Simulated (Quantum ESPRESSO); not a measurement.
# A self-consistent single point of ZnSO5 (C2/c, 14 atoms in the cell) with Quantum ESPRESSO

Computed with PBEsol, GBRV 1.5 ultrasoft (PBESOL) pseudopotentials (plane waves; Quantum ESPRESSO).

This input was run:

```fortran
&CONTROL
    calculation = 'scf'
    prefix = 'run'
    outdir = './work'
    pseudo_dir = './'
    tprnfor = .true.
    tstress = .true.
/
&SYSTEM
    ibrav = 0
    nat = 14
    ntyp = 3
    ecutwfc = 50
    ecutrho = 250
    occupations = 'smearing'
    smearing = 'gauss'
    degauss = 0.019992
/
&ELECTRONS
    conv_thr = 1.0e-11
    mixing_beta = 0.5
/
ATOMIC_SPECIES
Zn    65.3800  zn_pbesol_v1.uspp.F.UPF
S     32.0600  s_pbesol_v1.4.uspp.F.UPF
O     15.9990  o_pbesol_v1.2.uspp.F.UPF
ATOMIC_POSITIONS {crystal}
Zn    0.0000000000    0.0000000000    0.0000000000
Zn    0.0000000000    0.0000000000    0.5000000000
S     0.6595200000    0.3404800000    0.7500000000
S     0.3404800000    0.6595200000    0.2500000000
O     0.1047300000    0.8952700000    0.7500000000
O     0.8952700000    0.1047300000    0.2500000000
O     0.8665700000    0.3322100000    0.6507400000
O     0.1334300000    0.6677900000    0.3492600000
O     0.6677900000    0.1334300000    0.8492600000
O     0.3322100000    0.8665700000    0.1507400000
O     0.7223800000    0.6208200000    0.9003200000
O     0.2776200000    0.3791800000    0.0996800000
O     0.3791800000    0.2776200000    0.5996800000
O     0.6208200000    0.7223800000    0.4003200000
K_POINTS {automatic}
6 6 4  0 0 0
CELL_PARAMETERS {bohr}
   6.4987757015    -7.3493527685     0.0000000000
   6.4987757015     7.3493527685     0.0000000000
  -6.3894852808     0.0000000000    12.3117319978
```

Output (repeated stretches shortened):

```
     Message from routine setup:
     using ibrav=0 with symmetry is DISCOURAGED, use correct ibrav instead
     G-vector sticks info
     --------------------
     sticks:   dense  smooth     PW     G-vecs:    dense   smooth      PW
     Sum        1893    1521    463                78461    56177    9299

     bravais-lattice index     =            0
     lattice parameter (alat)  =       9.8106  a.u.
     unit-cell volume          =    1176.0608 (a.u.)^3
     number of atoms/cell      =           14
     number of atomic types    =            3
     number of electrons       =       112.00
     number of Kohn-Sham states=           67
     kinetic-energy cutoff     =      50.0000  Ry
     charge density cutoff     =     250.0000  Ry
     scf convergence threshold =      1.0E-11
     mixing beta               =       0.5000
     number of iterations used =            8  plain     mixing
     Exchange-correlation= SLA  PW   PSX  PSC
                           (   1   4  10   8   0   0   0)

     crystal axes: (cart. coord. in units of alat)
               a(1) = (   0.662427  -0.749127   0.000000 )
               a(2) = (   0.662427   0.749127   0.000000 )
               a(3) = (  -0.651287   0.000000   1.254947 )

     reciprocal axes: (cart. coord. in units 2 pi/alat)
               b(1) = (  0.754801 -0.667444  0.391723 )
               b(2) = (  0.754801  0.667444  0.391723 )
               b(3) = ( -0.000000  0.000000  0.796846 )

     ./zn_pbesol_v1.uspp.F.UPF
     Pseudo is Ultrasoft, Zval = 20.0
     Using radial grid of  943 points,  6 beta functions with:
     Q(r) pseudized with  8 coefficients,  rinner =    1.100   1.100   1.100
                                                       1.100   1.100

     ./s_pbesol_v1.4.uspp.F.UPF
     Pseudo is Ultrasoft + core correction, Zval =  6.0
     Using radial grid of  907 points,  6 beta functions with:
   [... lines left out ...]
         7        O      tau(   7) = (   0.3702856  -0.4003034   0.8166442  )
         8        O      tau(   8) = (   0.3032811   0.4003034   0.4383028  )
         9        O      tau(   9) = (  -0.0223622  -0.4003034   1.0657763  )
        10        O      tau(  10) = (   0.6959289   0.4003034   0.1891707  )
        11        O      tau(  11) = (   0.3034051  -0.0760813   1.1298539  )
        12        O      tau(  12) = (   0.3701616   0.0760813   0.1250931  )
        13        O      tau(  13) = (   0.0445183  -0.0760813   0.7525666  )
        14        O      tau(  14) = (   0.6290484   0.0760813   0.5023804  )

     number of k points=    47  Gaussian smearing, width (Ry)=  0.0200
                       cart. coord. in units 2pi/alat
        k(    1) = (   0.0000000   0.0000000   0.0000000), wk =   0.0138889
        k(    2) = (   0.0000000   0.0000000   0.1992116), wk =   0.0277778
        k(    3) = (   0.0000000   0.0000000  -0.3984232), wk =   0.0138889
   [... 44 lines left out ...]

     Dense  grid:    78461 G-vectors     FFT dimensions: (  50,  50,  72)

     Smooth grid:    56177 G-vectors     FFT dimensions: (  45,  45,  64)

     Initial potential from superposition of free atoms

     starting charge     111.9997, renormalised to     112.0000
     Self-consistent Calculation

     iteration #  1     ecut=    50.00 Ry     beta= 0.50
     Davidson diagonalization with overlap
     ethr =  1.00E-02,  avg # of iterations =  4.3

     total energy              =   -1289.45778897 Ry
     estimated scf accuracy    <       5.35090850 Ry

     iteration #  2     ecut=    50.00 Ry     beta= 0.50
     Davidson diagonalization with overlap
     ethr =  4.78E-03,  avg # of iterations =  2.0

     total energy              =   -1291.66075962 Ry
     estimated scf accuracy    <       5.41662131 Ry

     iteration #  3     ecut=    50.00 Ry     beta= 0.50
     Davidson diagonalization with overlap
     ethr =  4.78E-03,  avg # of iterations =  2.0

     total energy              =   -1291.97858934 Ry
     estimated scf accuracy    <       3.29207895 Ry

   [... 12 blocks of this kind left out ...]

     iteration # 16     ecut=    50.00 Ry     beta= 0.50
     Davidson diagonalization with overlap
     ethr =  2.59E-13,  avg # of iterations =  2.0

     total energy              =   -1292.17588831 Ry
     estimated scf accuracy    <          2.5E-11 Ry

     iteration # 17     ecut=    50.00 Ry     beta= 0.50
     Davidson diagonalization with overlap
     ethr =  1.00E-13,  avg # of iterations =  1.0
     End of self-consistent calculation

          k = 0.0000 0.0000 0.0000 (  7017 PWs)   bands (ev):

  -120.3227-120.3227 -74.7397 -74.7396 -74.6318 -74.6317 -74.5922 -74.5922
   -20.2186 -20.0822 -15.8321 -15.8163 -15.7827 -15.7587 -15.6725 -15.6386
   -12.7298 -12.4889  -6.2217  -5.5634  -4.2967  -3.6501  -3.6057  -3.5386
    -2.9817  -2.8656  -2.5718  -2.1628  -1.9306  -1.8962  -1.7840  -1.6302
    -1.5686  -1.2190  -0.9988  -0.8667  -0.6607  -0.2990  -0.0869   0.2947
     0.4615   0.6103   0.6679   0.7935   0.9651   1.2121   1.7333   2.0299
     2.2908   2.3185   2.6639   2.7614   2.9280   3.0253   3.0903   3.0966
     3.1292   3.3914   8.7855  10.9191  11.8618  12.0555  12.0807  12.6860
    12.7077  13.0215  13.5533

          k = 0.0000 0.0000 0.1992 (  7010 PWs)   bands (ev):

  -120.3227-120.3227 -74.7397 -74.7396 -74.6318 -74.6317 -74.5922 -74.5921
   -20.1991 -20.1027 -15.8291 -15.8113 -15.7814 -15.7352 -15.6898 -15.6574
   -12.6893 -12.5191  -6.1696  -5.7317  -4.1377  -3.6443  -3.5757  -3.5618
    -3.0835  -3.0094  -2.4044  -2.0786  -1.8756  -1.7672  -1.7417  -1.6570
    -1.6497  -1.4045  -1.0722  -0.9560  -0.5493  -0.0996   0.0099   0.1738
     0.4035   0.5342   0.6869   0.7133   1.0884   1.2184   1.6159   2.2208
     2.2800   2.4218   2.5205   2.7144   2.7903   2.9687   3.0160   3.1912
     3.2357   3.3602   9.1627  10.6867  11.7823  11.8438  12.2246  12.5085
    12.8213  12.9505  13.2501

   [... 45 blocks of this kind left out ...]

     the Fermi energy is     3.1729 ev

!    total energy              =   -1292.17588831 Ry
     estimated scf accuracy    <          1.4E-12 Ry
     smearing contrib. (-TS)   =      -0.04293454 Ry
     internal energy E=F+TS    =   -1292.13295377 Ry

     The total energy is F=E-TS. E is the sum of the following terms:
     one-electron contribution =   -1160.36424055 Ry
     hartree contribution      =     623.08895282 Ry
     xc contribution           =    -172.38973664 Ry
     ewald contribution        =    -582.46792940 Ry

     convergence has been achieved in  17 iterations

     Forces acting on atoms (cartesian axes, Ry/au):

     atom    1 type  1   force =     0.00000000    0.00000000    0.00000000
     atom    2 type  1   force =    -0.00000000   -0.00000000   -0.00000000
     atom    3 type  2   force =     0.00000000    0.00522935    0.00000000
     atom    4 type  2   force =     0.00000000   -0.00522935    0.00000000
     atom    5 type  3   force =     0.00000000    0.02475181    0.00000000
     atom    6 type  3   force =     0.00000000   -0.02475181    0.00000000
     atom    7 type  3   force =     0.03672790   -0.03152095   -0.02393608
     atom    8 type  3   force =    -0.03672790    0.03152095    0.02393608
     atom    9 type  3   force =    -0.03672790   -0.03152095    0.02393608
     atom   10 type  3   force =     0.03672790    0.03152095   -0.02393608
     atom   11 type  3   force =     0.01692089    0.02535161    0.03331888
     atom   12 type  3   force =    -0.01692089   -0.02535161   -0.03331888
     atom   13 type  3   force =    -0.01692089    0.02535161   -0.03331888
     atom   14 type  3   force =     0.01692089   -0.02535161    0.03331888

     Total force =     0.145253     Total SCF correction =     0.000001

          total   stress  (Ry/bohr**3)                   (kbar)     P=       18.31
   0.00017996   0.00000000   0.00014738           26.47        0.00       21.68
  -0.00000000   0.00020731  -0.00000000           -0.00       30.50       -0.00
   0.00014738  -0.00000000  -0.00001392           21.68       -0.00       -2.05

   JOB DONE.
```

The run converged in 17 iterations.

The starting cell comes from a database of computed structures (which also holds hypothetical and non-ambient phases and stackings), without a prior relaxation at this level. It has the framework of zinc sulfate monohydrate (kieserite type, ZnSO4·H2O) with the hydrogen atoms missing, so it is no model of the real hydrate, and the missing electrons leave holes in the oxygen levels. The run was not spin-polarised, so a magnetic state, which such holes can favour, was not tried. Its lattice was rescaled by a random factor within 2.5 % of one. Forces in this geometry exceed 1 eV/Å. The run gives no clean gap (levels at the Fermi energy touch, overlap or are partly filled at this smearing), which alone does not show that the compound is a metal.

Cost on one core of a shared machine: roughly 10 min.
